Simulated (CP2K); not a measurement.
**A worked fit of the energy against the mesh, with one run withheld: C (R-3m, 2 atoms in the cell)**

```
CELL_PARAMETERS angstrom
      2.53486     0.00000     0.00000
      1.26743     2.19525     0.00000
      1.26743     0.73175     2.06971
ATOMIC_POSITIONS crystal
  C  0.00805 0.00805 0.00805
  C  0.25000 0.25000 0.25000
```

Method: PBE, GPW, DZVP-MOLOPT-SR-GTH basis, GTH-PBE potentials (GTH_POTENTIALS) (CP2K 2026.2).

Base settings: CUTOFF = 400 Ry; REL_CUTOFF = 50 Ry; SMEAR/METHOD = FERMI_DIRAC; ELECTRONIC_TEMPERATURE = 116.05 K; KPOINTS/SCHEME = MONKHORST-PACK 5 5 5; XC_FUNCTIONAL = PBE; C/BASIS_SET = DZVP-MOLOPT-SR-GTH-q4; C/POTENTIAL = GTH-PBE-q4; METHOD = GPW; EPS_DEFAULT = 1e-10.

The last step of the ladder, which sets the zero, is KPOINTS/SCHEME = MACDONALD 12 12 12 0.04166666667 0.04166666667 0.04166666667.

The starting cell has typed, rounded lattice constants, without a prior relaxation at this level. Its lattice was rescaled by up to half a per cent. One atom was moved a little off its site on purpose. Values carry the incompleteness of an atom-centred basis. Forces in the cell shown exceed 1 eV/Å.

In a gapped crystal the sum over the mesh converges exponentially with the size of the supercell that the mesh stands for: ln(ΔF) = a + b·N.

| KPOINTS/SCHEME | divisions along the first axis | F less the last step's (meV/atom) | ln of it |
|---|---|---|---|
| MONKHORST-PACK 3 3 3 | 3 | 290.65 | 5.672 |
| MACDONALD 4 4 4 0.125 0.125 0.125 | 4 | 66.43 | 4.196 |
| MONKHORST-PACK 5 5 5 | 5 | 16.99 | 2.833 |
| MACDONALD 6 6 6 0.08333333333 0.08333333333 0.08333333333 | 6 | ? | ? |
| MONKHORST-PACK 7 7 7 | 7 | 1.34 | 0.293 |

Problem. Fit the line to the 4 rows given and predict the withheld one.

Solution. Means: x̄ = 4.7500, ȳ = 3.2485. Σ(x − x̄)(y − ȳ) = -11.71 and Σ(x − x̄)² = 8.750, so b = -1.338 and a = ȳ − b·x̄ = 9.6040; each further division cuts the miss by a factor of 3.8. The largest residual of the fitted rows is 0.082. At x = 6 the line gives 1.576, that is 4.84 meV/atom. The run gave 4.66 meV/atom, a miss of 0.18 meV/atom (4 %). The table is a window of a longer ladder. The rows were chosen because the form fits them, the withheld one included, so this shows the method and is no test of the form.

Left out of this page: 4 runs of the series outside the window shown, repeating another row's setting, or not comparable.
